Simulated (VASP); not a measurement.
CaO: stress against strain

CaO (rock salt, Fm-3m, 13.140 Å³/atom and stress up to 0.13 GPa in the relaxed cell, cube axes along x, y and z) under an equal strain ε along x and y, with z held. LDA in VASP (plane waves, PAW), 600 eV, 12×12×12 Γ-centred mesh, Gaussian smearing 0.05 eV; ions are relaxed, or left where forces stay under 0.02 eV/Å, within the symmetry of each cell. Against the start cell, which lies near the measured one, the relaxed cell differs by -5.5 % in volume; the values below rest on it. Stress is positive for a compressed cell.

Here s stands for strain and y for stress xx.

```csv
strain (%),stress xx (GPa)
-3.00,?
-1.50,5.24
-1.00,3.33
-0.50,1.54
0.00,-0.13
0.50,-1.69
1.00,-3.15
1.50,-4.50
```

Question: Using a straight line, estimate the missing y at s = -3.00 from the other rows, showing the fit.

Answer: Means: s 0, y 0.091. About the means, the sum of products is -22.705 and the sum of squares of s is 7.0000; the slope is their ratio. Least squares gives y = 0.091 - 3.2436·s. Residuals (row less fit): 0.284, -0.005, -0.173, -0.221, -0.159, 0.003, 0.274; standard error 0.228 (degrees of freedom: 5). The slope gives the elastic constants C11 + C12 = 324 ± 9 GPa (± standard error of the fit, which holds the terms cut off). At the withheld row, y = 0.091 - 3.2436 × (-3.0) = 9.822 GPa. The calculation gives 11.79 GPa, 1.968 GPa above the prediction (12.1 % of the range of y in the table). The row lies outside the fitted rows, so this is an extrapolation. From the scatter of the fitted rows alone, a prediction at this place has a standard error of 0.355 GPa, so the miss is 5.5 times that.

A polynomial of degree 2 through the 12 other runs of the series gives 11.65 there, so most of the miss is curvature that the fit leaves out. Rows are the converged runs of the series near zero and its far end, less any whose ions stayed unrelaxed beside relaxed ones; series whose fitted rows scatter by over a few per cent of the range, as at a crossing or softening among them, aren't shown in this form. Most that stay on the fit to the last digits aren't either.
